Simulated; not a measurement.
Start from Mg$_{3}$Sb$_{2}$ (space group P-3m1, No. 164; a = 4.5959 Å, c = 7.2718 Å). Axes: x lies along a and z along c of the hexagonal cell.

Modification: the cell is stretched by 0.90 % along z with no lateral relaxation; the atoms relax in the strained cell.

Levels (PAW, earlier PAW set): PBE (420 eV, no spin-orbit coupling); r2SCAN (500 eV, without spin-orbit coupling); HSE06 (420 eV, scalar-relativistic without spin-orbit coupling); PBE+SOC (420 eV, noncollinear with spin-orbit coupling).

One geometry, relaxed with PBE, under each level:

The valence-band top lists the three highest levels at Γ (Kramers pairs under SOC), from the VBM.

```tsv
level	band gap	lowest conduction level above the VBM at special points	valence-band top at Γ	pressure
PBE	0.19 eV	K 0.31 eV; M 0.47 eV; L 0.47 eV; Γ 1.02 eV	0.00, -0.32, -0.32 eV	-0.34 GPa
r2SCAN	0.63 eV	K 0.64 eV; M 0.87 eV; L 0.91 eV; Γ 1.70 eV	–	-1.18 GPa
HSE06	0.64 eV	K 0.71 eV; M 0.90 eV; L 0.92 eV; Γ 1.65 eV	–	–
PBE+SOC	0.06 eV	K 0.18 eV; M 0.34 eV; L 0.34 eV; Γ 0.90 eV	0.00, -0.24, -0.82 eV	-0.33 GPa
```

Single points use the geometry relaxed with PBE. Their cutoffs differ, which shifts pressures a little. HSE06 was sampled on its mesh, a few special points and the semilocal edge points, so its gap is an upper bound. The spin-orbit shifts are approximate. Spin-orbit coupling, missing from the scalar runs, can matter with Sb. Whether these cells are dynamically stable was not tested. A zero or small gap of Mg3Sb2 can be the functional's error rather than a property of the material.
